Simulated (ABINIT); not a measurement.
Input and output of a relaxation of cell and atoms for N2 (P6_3/mmc, 4 atoms in the cell) (ABINIT).

Method: LDA (PW92), norm-conserving pseudopotentials (PseudoDojo nc-sr-04 LDA standard) (plane waves; ABINIT 10.0.3).

Input:

```
# N2, PseudoDojo nc-sr-04 LDA standard
pp_dirpath "./"
pseudos "N.upf"
acell 3*1.0
rprim
         7.8749233510    0.0000000110    0.0000000000
        -3.9374616850    6.8198836693    0.0000000000
         0.0000000000    0.0000000000   13.2394212291
natom 4
ntypat 1
znucl 7
typat 1 1 1 1
xcart
        -0.0000000034    2.4059513478    2.3044835800
         2.0836149858    1.2029756768    4.7015164200
         2.0836149858    1.2029756768    5.8074835800
        -0.0000000034    2.4059513478    1.1985164200
      Angstrom
ecut 1143 eV
ixc 7
occopt 1
nband 12
kptopt 1
ngkpt 5 5 3
nshiftk 1
shiftk 0 0 0
nstep 60
tolvrs 1.0e-10
diemac 9
ionmov 2
ntime 40
tolmxf 5.0e-05
optcell 2
dilatmx 1.08
ecutsm 0.5
prtwf 0
prtden 0
enunit 1
```

Output (repeated stretches shortened):

```
--- !BeginCycle
solver: {iscf: 7, nstep: 60, nline: 4, wfoptalg: 0, }
tolerances: {tolvrs: 1.00E-10, }
...

     iter   Etot(hartree)      deltaE(h)  residm     vres2
 ETOT  1  -41.273872390529    -4.127E+01 1.194E-01 3.438E+02
 ETOT  2  -41.397047065026    -1.232E-01 1.065E-02 4.228E+01
 ETOT  3  -41.403450160887    -6.403E-03 2.460E-03 7.105E-01
 ETOT  4  -41.403480750372    -3.059E-05 4.644E-04 2.416E-02
 ETOT  5  -41.403481512959    -7.626E-07 4.287E-04 3.872E-03
 ETOT  6  -41.403481599481    -8.652E-08 4.462E-04 1.630E-04
 ETOT  7  -41.403481612495    -1.301E-08 4.166E-04 1.889E-06
 ETOT  8  -41.403481612578    -8.319E-11 3.680E-04 8.378E-08
 ETOT  9  -41.403481612579    -1.116E-12 3.487E-04 5.650E-09
 ETOT 10  -41.403481612577     1.918E-12 2.660E-04 6.674E-11
 At SCF step   10       vres2   =  6.67E-11 < tolvrs=  1.00E-10 =>converged.

 Cartesian components of stress tensor (hartree/bohr^3)
  sigma(1 1)=  1.12500419E-05  sigma(3 2)=  0.00000000E+00
  sigma(2 2)=  1.12500419E-05  sigma(3 1)=  0.00000000E+00
  sigma(3 3)=  1.50742431E-04  sigma(2 1)= -3.27939454E-15

---OUTPUT-----------------------------------------------------------------------

 Cartesian coordinates (xcart) [bohr]
  2.22333618182802E-09  4.54658913141526E+00  4.35484285840607E+00
  3.93746168089000E+00  2.27329457864859E+00  8.88457842859075E+00
  3.93746168089000E+00  2.27329457864859E+00  1.09745534729561E+01
  2.22333618182802E-09  4.54658913141526E+00  2.26486781404075E+00
 Reduced coordinates (xred)
  3.33333335510974E-01  6.66666668848804E-01  3.28930002531697E-01
   [... lines left out ...]
 At Broyd/MD step  32, gradients are converged :
 Fermi (or HOMO) energy (eV) =  -5.39681   Average Vxc (eV)=  -7.89847
total_energy        : -4.14060960659601E+01
   [... lines left out ...]
     3       -0.000000000000      0.000000000000      0.001383153873
     4       -0.000000000000     -0.000000000000     -0.001383153873

-Cartesian components of stress tensor (GPa)         [Pressure= -2.5098E-03 GPa]
- sigma(1 1)= -7.89357926E-04  sigma(3 2)=  0.00000000E+00
- sigma(2 2)= -7.89357608E-04  sigma(3 1)=  0.00000000E+00
- sigma(3 3)=  9.10809695E-03  sigma(2 1)= -1.96701770E-10

 Calculation completed.
```

The run converged. 

Summary of the result:
| Quantity | Result |
|---|---|
| Free energy E − TS | -1126.72 eV |
| Top of the valence band (on the code's own zero) | -5.40 eV |
| Gap on the k-point mesh | 6.34 eV |
| Pressure | 0.00 GPa |
| Largest force (vector length) | 0.002 eV/Å |
| Final cell | a = 3.519 Å, b = 3.519 Å, c = 6.836 Å, α = 90.00°, β = 90.00°, γ = 120.00° |
| Final volume per atom | 18.33 Å³ |
| Relaxation steps | 32 |

The starting cell comes from a database of computed structures (which also holds hypothetical and non-ambient phases and stackings), without a prior relaxation at this level. The relaxation keeps the symmetry of its start, so its end need not be a minimum.

Cost on one core of a shared machine: roughly 20 min.
